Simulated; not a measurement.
(CaSe)6/(SrS)6 rock salt (001) superlattice on CaSe

A (001) superlattice of 6 layers of CaSe and 6 of SrS (both in the rock salt type), in-plane lattice that of CaSe; the cell holds Ca6Se6Sr6S6. Offsets are the edge of SrS less that of CaSe.

Computed with PBE (plane waves to 420 eV, PAW). Scalar-relativistic, without spin–orbit coupling; PBE gaps are too small against experiment. Its k-point mesh 6×6×1, Fermi–Dirac width 0.01 eV.

* **period**: 36.16 Å
* **in-plane lattice vector**: 4.213 Å
* **strain of bulk SrS held on this lattice, in plane and along the normal**: -1.64 %, then +0.60 %
* **PBE gap of the superlattice over the mesh and listed points off it**: 1.95 eV
* **valence offset, SrS less CaSe (PBE)**: -0.65 eV
* **conduction offset, SrS less CaSe (PBE)**: -0.29 eV
* **alignment (PBE)**: type II (staggered)

```yaml
crystal:
  lattice:
    - [4.21250, 0.00000, 0.00000]
    - [0.00000, 4.21250, 0.00000]
    - [0.00000, 0.00000, 36.16135]
  atoms:
    - { symbol: Ca, position: [0.00000, 0.00000, 0.99852] }
    - { symbol: Se, position: [0.50000, 0.50000, 0.00027] }
    - { symbol: Ca, position: [0.50000, 0.50000, 0.08216] }
    - { symbol: Se, position: [0.00000, 0.00000, 0.08154] }
    - { symbol: Ca, position: [0.00000, 0.00000, 0.16407] }
    - { symbol: Se, position: [0.50000, 0.50000, 0.16434] }
    - { symbol: Ca, position: [0.50000, 0.50000, 0.24674] }
    - { symbol: Se, position: [0.00000, 0.00000, 0.24647] }
    - { symbol: Ca, position: [0.00000, 0.00000, 0.32865] }
    - { symbol: Se, position: [0.50000, 0.50000, 0.32926] }
    - { symbol: Ca, position: [0.50000, 0.50000, 0.41229] }
    - { symbol: Se, position: [0.00000, 0.00000, 0.41054] }
    - { symbol: Sr, position: [0.00000, 0.00000, 0.49540] }
    - { symbol: S, position: [0.50000, 0.50000, 0.49398] }
    - { symbol: Sr, position: [0.50000, 0.50000, 0.57885] }
    - { symbol: S, position: [0.00000, 0.00000, 0.57927] }
    - { symbol: Sr, position: [0.00000, 0.00000, 0.66335] }
    - { symbol: S, position: [0.50000, 0.50000, 0.66320] }
    - { symbol: Sr, position: [0.50000, 0.50000, 0.74746] }
    - { symbol: S, position: [0.00000, 0.00000, 0.74761] }
    - { symbol: Sr, position: [0.00000, 0.00000, 0.83196] }
    - { symbol: S, position: [0.50000, 0.50000, 0.83154] }
    - { symbol: Sr, position: [0.50000, 0.50000, 0.91541] }
    - { symbol: S, position: [0.00000, 0.00000, 0.91682] }
```
